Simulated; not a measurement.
# Ti on the 1x1 (0001) surface of corundum (cut with top plane Al), one in a 1x1 cell, started at the site 'hollow Al-O-O-O over O at depth 2.3 Å #2'

Host crystal: corundum, with a band gap (PBE, scalar-relativistic without spin-orbit coupling).

Computed with PBE (plane waves to 420 eV, PAW).

Slab: 21 atoms, 6.7 Å thick at the start under the adsorbate (thin: gaps and levels are the slab's own); k 6x6x1, smearing 0.01 eV, dipole-corrected; 9 atoms held, the rest relaxed; no symmetry held; spin-polarised, ending with about 2.0 μB a cell; orders that need a larger cell were not tried, no spin-orbit, no U, no dispersion correction. At the end it is bonded to 3 O; the nearest Al is 2.87 Å away (whether the two metal atoms bond was not analysed). In PBE it is, or lies within 0.03 eV of, the lowest of the starts that converged.

```
Item                                                                                                                                                               Value
--------------------------------------------------------------------------------------  --------------------------------------------------------------------------------
adsorption energy against an atom of hcp Ti                                                                                                                      1.55 eV
gap of the slab on its k-mesh                                                                                                                                    0.11 eV
highest filled level below the top vacuum level                                                                                                                  3.20 eV
change of the step from the bottom to the top vacuum level, against the clean slab                                                                             -0.050 eV
energy released by relaxation                                                                                                                                    2.65 eV
height of the binding atom over the mean of the host atoms within 0.3 Å of the top one                                                                           0.771 Å
magnetic moment of the cell                                                                                                                                      2.00 μB
nearest host atoms of the binding atom                                                                                             O at 2.15 Å, O at 2.16 Å, O at 2.16 Å
largest move of a host atom                                                                                                                                       0.70 Å
caution                                                                                 the clean host was not checked against rearrangement in a larger or rattled cell
note                                                                                                     in the relaxation the adsorbate left its starting site by 1.7 Å
cost                                                                                                                              about 40 core-minutes (a rough figure)
```

A negative adsorption energy means that the adsorbate is more stable on the surface than in its reference.
